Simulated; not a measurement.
Quick settings and what they miss: Tc (P-1, 2 atoms in the cell)

Self-consistent single point.

```
Tc
1.0
    2.73658     0.00000     0.00000
   -1.36829     2.36995     0.00000
    0.00000     0.00000     4.39490
Tc
2
Direct
  0.33039   0.66107   0.25165
  0.66961   0.33893   0.74835
```

Method of the run: PBE (plane waves, PAW).

Base settings: basis.ecutwfc = 500 eV; kpoints.mp_grid.grid = 15 15 8; hamiltonian.xc = pbe; hamiltonian.pseudopotentials = {kind: paw} (the program's default PAW files); scf.occupations.method = cold; scf.occupations.width = 0.1 eV.

Tight run (finer mesh or higher cutoff; not a proven limit): basis.ecutwfc: 500 eV → 700 eV; kpoints.mp_grid.grid: 15 15 8 → 21 21 11; scf.convergence.dr2_threshold: default (1e-07 eV) → 1e-09 eV. It gave Fermi level (on the code's own zero) 22.46 eV; pressure 4.03 GPa; largest force (vector length) 0.095 eV/Å.

Quick runs, as changes from the base:
- A: the base itself
- B: basis.ecutwfc: 500 eV → 400 eV; kpoints.mp_grid.grid: 15 15 8 → 2 2 2; scf.convergence.dr2_threshold: default (1e-07 eV) → 0.0001 eV
- C: basis.ecutwfc: 500 eV → 300 eV; kpoints.mp_grid.grid: 15 15 8 → 6 6 6; hamiltonian.xc: pbe → lda [LDA (PW92)]
- D: basis.ecutwfc: 500 eV → 300 eV; kpoints.mp_grid.grid: 15 15 8 → 3 3 3; scf.occupations.method: cold → fermi_dirac; scf.occupations.width: 0.1 eV → 0.272 eV; scf.convergence.dr2_threshold: default (1e-07 eV) → 0.0001 eV
- E: basis.ecutwfc: 500 eV → 250 eV; kpoints.mp_grid.grid: 15 15 8 → 4 4 4; scf.convergence.dr2_threshold: default (1e-07 eV) → 0.001 eV
- F: basis.ecutwfc: 500 eV → 250 eV; kpoints.mp_grid.grid: 15 15 8 → 8 8 8; scf.occupations.method: cold → gaussian; scf.occupations.width: 0.1 eV → 0.5 eV; scf.convergence.dr2_threshold: default (1e-07 eV) → 0.0001 eV

Energies are extrapolated to zero smearing width, which holds to low order in the width alone.

Dashes: energy of C, another energy zero.

† marks runs with another functional, U, potentials or spin treatment: their distance from the tight run is not a convergence error alone.

The count of work is k-points × plane waves × bands × iterations; it is no time. 

Pressures in the table are the program's without its Pulay estimate, at a fixed set of plane waves; the tight run's value above holds the estimate.

The starting cell comes from a database of computed structures (which also holds hypothetical and non-ambient phases and stackings), without a prior relaxation at this level. Its atoms were displaced at random from the sites of space group no. 194. Spin polarisation is off. In the base run, with a pressure of about 4 GPa the cell is away from its equilibrium volume at this level.

```
run  energy less tight (meV/atom)  pressure less tight (GPa)  largest miss in a force vector (eV/Å)  count of work / tight
---  ----------------------------  -------------------------  -------------------------------------  ---------------------
A                             2.1                      -0.13                                  0.034                   0.20
B                            42.5                     -14.02                                  0.363                 0.0011
C†                              –                    -120.28                                  0.066                  0.011
D                          1730.0                     -91.71                                  0.042                 0.0013
E                          5799.3                    -305.01                                  0.426                 0.0025
F                          5802.5                    -302.96                                  0.396                  0.019
```

Among the runs at the tight run's level, the energy misses run from 2.1 to 5802.5 meV/atom.

Keys are those of the program.
